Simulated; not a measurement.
Starting structure for F on the 1x1 (101) surface of anatase TiO2 (cut with top plane O), one in a 2x1 cell, started at the site 'bridge O-O (span 2.8 Å)'.

Host crystal: anatase TiO2, with a band gap (PBE, scalar-relativistic without spin-orbit coupling).

```xyz
37
Lattice="7.5975 0.0000 0.0000 1.8994 5.2090 0.0000 0.0000 0.0000 28.5000" Properties=species:S:1:pos:R:3 pbc="T T T"
O      1.8994     2.2734     9.5548
O      5.6981     2.2734     9.5548
Ti     1.8994     3.8696    10.4672
Ti     5.6981     3.8696    10.4672
O      3.7988     4.3968    10.2347
O      7.5975     4.3968    10.2347
O      3.7988     0.6610    10.9426
O      7.5975     0.6610    10.9426
Ti     1.8994     1.0646    10.9433
Ti     5.6981     1.0646    10.9433
O      1.8994     2.8956    11.9562
O      5.6981     2.8956    11.9562
O      1.8994     0.6402    13.0347
O      5.6981     0.6402    13.0347
Ti     1.8994     2.3918    13.9586
Ti     5.6982     2.3918    13.9586
O      3.7988     2.8112    14.0001
O      7.5975     2.8112    14.0001
O      1.8994     4.3244    14.4999
O      5.6981     4.3244    14.4999
Ti     3.7987     4.7437    14.5414
Ti     7.5975     4.7437    14.5414
O      1.8994     1.2863    15.4653
O      5.6981     1.2863    15.4653
O      3.7987     4.2399    16.5438
O      7.5975     4.2399    16.5438
Ti     1.8994     0.8619    17.5567
Ti     5.6981     0.8619    17.5567
O      3.7988     1.2655    17.5574
O      7.5975     1.2655    17.5574
O      1.8994     2.7387    18.2653
O      5.6981     2.7387    18.2653
Ti     3.7988     3.2660    18.0328
Ti     7.5975     3.2660    18.0328
O      3.7988     4.8621    18.9452
O      7.5975     4.8621    18.9452
F      2.8491     3.8004    19.9652
```

Level of theory: PBE (plane waves to 420 eV, PAW).

Slab: 37 atoms, 9.4 Å thick at the start under the adsorbate (thin: gaps and levels are the slab's own); k 3x4x1, smearing 0.01 eV, dipole-corrected; 14 atoms held, the rest relaxed; no symmetry held; spin-polarised, no spin-orbit, no U, no dispersion correction. Held atoms (counted from 1): 1, 2, 3, 4, 5, 6, 7, 8, 9, 10, 11, 12, 13, 14.

Question: Which atoms move most when this structure relaxes, how far, and what energy is gained?

Answer: the energy falls by 1.71 eV. The run ends with a moment of 1.0 μB a cell, a value that depends on the mesh. At the end it is bonded to Ti. In PBE it is, or lies within 0.03 eV of, the lowest of the starts that converged. Moves over a fifth of the largest (Å, atoms counted from 1):

```
atom     Δx     Δy    Δz
----  -----  -----  ----
F37    0.95  -1.30  0.17
Ti33  -0.02  -0.08  0.47
```

Path of the relaxation:

```
step  E − E_final (eV)  largest force component (eV/Å)
----  ----------------  ------------------------------
1                1.711                           2.385
3                0.768                           1.031
6                0.264                           0.241
8                0.187                           0.245
11               0.067                           0.914
13               0.028                           0.336
16               0.001                           0.072
18               0.000                           0.012
```
